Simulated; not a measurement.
Output of an unnamed-code run (abridged):

```
WARN dft: RAYON_NUM_THREADS=1 ignored (pool sized by the plan → 1); use --threads N
basis.fft_grid_basis auto: the FFT boxes are laid along the combinations [[1, 0, -1], [0, 1, -1], [0, 0, 1]] of the cell's own vectors, 3.239, 3.239 and 6.016 …
Pseudopotentials: kind: paw
Pseudopotential: Sc, paw, valence charge 11
Pseudopotential: Cu, paw, valence charge 19
Pseudopotential: O, paw, valence charge 6
Crystal: 4 atoms, lattice volume = 51.962 Å³
Basis set: ecut = 420.4159175005146 eV, 1045 PW (Γ), FFT grids on a1−a3, a2−a3, a3, exchange–correlation on 48×48×90 points (8 copies of the dense FFT grid, shifted against one another)
Bands: 26, of which v1, the nominal top of the filled ones, is band 21 counted from 1 (20 counted from 0)
Symmetry: 6 space group operations
Space group: R3m (ITA 160), of the structure as read, at distance tolerance 3.7e-5 Å
k-points: 85 of 729 (time reversal used)
PAW frozen core: Sc, regenerated for the run's functional, and the local potential with it
PAW frozen core: Cu, regenerated for the run's functional, and the local potential with it
PAW frozen core: O, regenerated for the run's functional, and the local potential with it
Initial density: superposition of atomic densities (neutral atoms: chi_scale 0, normalization atom), corrected by the library's trained network
Initial wavefunctions: pseudopotential atomic-orbital guess
Eigensolver: davidson
Functional: x = pbesol(κ = 0.804, μ = 0.12345679012345678), c = pbesol(β = 0.046)
SCF iter   1: F=—  HF=-9826.343337 eV  |F-HF|=—  |Δ(HF+E_count)|=         —  Δρ=1.69e-2  dr2=1.12e-1  ethr=1.77e-3  ⟨swp⟩=5.2  Hψ=8006  notcnv=0
all-band conjugate gradients solve this SCF's bands
preconditioner: auto → none
SCF iter   2: F=—  HF=-9826.345041 eV  |F-HF|=—  |Δ(HF+E_count)|=   1.70e-3  Δρ=1.78e-2  dr2=1.24e-1  ethr=2.68e-4  ⟨swp⟩=2.0  Hψ=4339  notcnv=0  defer=85
SCF iter   3: F=—  HF=-9826.317655 eV  |F-HF|=—  |Δ(HF+E_count)|=   2.74e-2  Δρ=3.88e-3  dr2=5.32e-3  ethr=2.68e-4  ⟨swp⟩=2.0  Hψ=3362  notcnv=0  defer=85
SCF iter   4: F=—  HF=-9826.316818 eV  |F-HF|=—  |Δ(HF+E_count)|=   8.37e-4  Δρ=9.52e-4  dr2=3.10e-4  ethr=1.27e-5  ⟨swp⟩=2.0  Hψ=3576  notcnv=0  defer=85
SCF iter   5: F=—  HF=-9826.316793 eV  |F-HF|=—  |Δ(HF+E_count)|=   2.53e-5  Δρ=4.13e-4  dr2=3.62e-5  ethr=7.38e-7  ⟨swp⟩=2.0  Hψ=4001  notcnv=0  defer=85
SCF iter   6: F=—  HF=-9826.316784 eV  |F-HF|=—  |Δ(HF+E_count)|=   9.34e-6  Δρ=1.50e-4  dr2=4.51e-6  ethr=8.62e-8  ⟨swp⟩=3.0  Hψ=3800  notcnv=0  defer=85
SCF iter   7: F=—  HF=-9826.316786 eV  |F-HF|=—  |Δ(HF+E_count)|=   2.43e-6  Δρ=8.49e-5  dr2=3.69e-6  ethr=1.07e-8  ⟨swp⟩=2.0  Hψ=3230  notcnv=0  defer=85
SCF iter   8: F=-9826.316785 eV  HF=-9826.316785 eV  |F-HF|=2.18e-9  |Δ(HF+E_count)|=   6.13e-7  Δρ=1.19e-5  dr2=3.36e-8  ethr=2.38e-10  ⟨swp⟩=6.3  Hψ=10148  notcnv=0
SCF 1 converged in 8 iterations: F = -9826.316785 eV  dr2 = 3.36e-8
SCF converged after 8 iterations
Free energy (F): -9826.316785 eV
Harris-Foulkes:  -9826.316785 eV  (|F-HF|=2.18e-9)
Internal energy: -9826.316785 eV  (E = F + TS)
E sigma→0 (E₀):  -9826.316785 eV
Fermi energy:    10.174229 eV
--- Per-component energies (eV) ---
  E_band       = -642.206129
  E_kinetic    = 910.743609
  E_local      = -6644.672369  (includes V_loc(G=0)·N_el)
  E_nonlocal   = 573.107927
  E_hartree    = 2795.226276
  E_xc         = -337.690818
  E_vxc        = -430.442246  (∫ρ·V_xc dr)
  E_paw        = -2865.529468  (= ΣΔE_a)
  E_vpaw       = -641.395881  (= ΣTr[D̂ρ^β])
  E_aug_tail   = 0.005143  (compensation charges beyond the density's cutoff)
  E_ewald      = -4257.912889
  E_core_change = 0.405803  (= ΣΔE_core)
  E_smearing   = -0.000000  (= −TS)
  E_closure    = -0.000000  (closes the sum)
  Σ components = -9826.316785   (vs F -9826.316785, Δ=0.00e0)
--- Forces (eV/Å), atoms counted from 1 ---
  atom   1  Sc     0.00000000     0.00000000    -0.66314778
  atom   2  Cu     0.00000000    -0.00000000     0.17360088
  atom   3  O     -0.00000000    -0.00000000     0.17100450
  atom   4  O     -0.00000000     0.00000000     0.31854931
  max |Σ_I F_I| component: 6.91e-6 eV/Å
--- Stress (GPa, compression-positive) ---
       -4.384758       0.000000      -0.000000
        0.000000      -4.384758       0.000000
       -0.000000       0.000000      -6.944115
  P = ⅓ Tr σ = -5.2379 GPa (-52.379 kbar)
  The stress holds the Pulay correction. Without it, at fixed plane waves, as pw.x and ABINIT print it: P = -5.7372 GPa
--- Band table (eV; the first three rows and the last of 85) ---
  k-point 0: bands = ["-101.8063", "-59.5485", "-59.2509", "-59.2509", "-39.5027", "-18.3764", "-18.0386", "-18.0386", "-9.4581", "-8.1523", "2.5113", "4.6741", "4.6741", "5.9504", "6.2758", "7.0083", "7.0083", "7.8097", "7.8097", "8.1851", [...]
  k-point 1: bands = ["-101.8063", "-59.5485", "-59.2513", "-59.2510", "-39.4959", "-18.3586", "-18.1122", "-18.0506", "-9.3452", "-8.2013", "2.6510", "4.4727", "4.7436", "6.0489", "6.1726", "6.8513", "6.9756", "7.7932", "7.8616", "8.2098", [...]
  k-point 2: bands = ["-101.8062", "-59.5484", "-59.2524", "-59.2513", "-39.4786", "-18.3273", "-18.2778", "-18.0808", "-9.0740", "-8.3134", "3.0147", "4.2049", "4.9216", "5.4263", "6.2747", "6.5001", "7.1804", "7.8099", "7.9842", "8.3117", [...]
  k-point 84: bands = ["-101.8063", "-59.5485", "-59.2513", "-59.2510", "-39.4958", "-18.3606", "-18.1120", "-18.0506", "-9.1836", "-8.4064", "3.7458", "4.0155", "4.9682", "5.2661", "6.0036", "6.2017", "6.5551", "7.7898", "7.8607", "8.7159", [...]
```

The structure:

```
CELL_PARAMETERS angstrom
      1.61966     0.93511     5.71802
     -1.61966     0.93511     5.71802
      0.00000    -1.87023     5.71802
ATOMIC_POSITIONS crystal
  Sc 0.50292 0.50292 0.50292
  Cu 0.00000 0.00000 0.00000
  O  0.89317 0.89317 0.89317
  O  0.10683 0.10683 0.10683
```

Task: Write an input that gives this output.

Result: Other spellings and defaults could give the same log, and not every line can be read from it. The input that was run (DFT, PBEsol, plane waves, default PAW files made with PBE):

Unnamed-code input:
```yaml
crystal:
  lattice:
    - [1.61966300, 0.93511300, 5.71802500]
    - [-1.61966300, 0.93511300, 5.71802500]
    - [0.00000000, -1.87022600, 5.71802500]
  atoms:
    - { symbol: Sc, position: [0.50291500, 0.50291500, 0.50291500] }
    - { symbol: Cu, position: [0.00000000, 0.00000000, 0.00000000] }
    - { symbol: O, position: [0.89316600, 0.89316600, 0.89316600] }
    - { symbol: O, position: [0.10683400, 0.10683400, 0.10683400] }
basis:
  ecutwfc: 30.9 Ry
kpoints:
  mp_grid:
    grid: [9, 9, 9]
hamiltonian:
  xc: pbesol
  pseudopotentials:
    kind: paw
scf:
  occupations:
    method: fermi_dirac
    width: 0.0007 Ry
output:
  forces: true
  eigenvalues: true
  stress: true
```

The starting cell comes from a database of computed structures (which also holds hypothetical and non-ambient phases and stackings), without a prior relaxation at this level. Its lattice was rescaled by up to half a per cent. One atom was moved a little off its site on purpose. With a pressure of about -5 GPa the cell is away from its equilibrium volume at this level. The unnamed code's pressure includes its estimate of the finite-basis (Pulay) stress.

The unnamed code is a program for electronic structure.
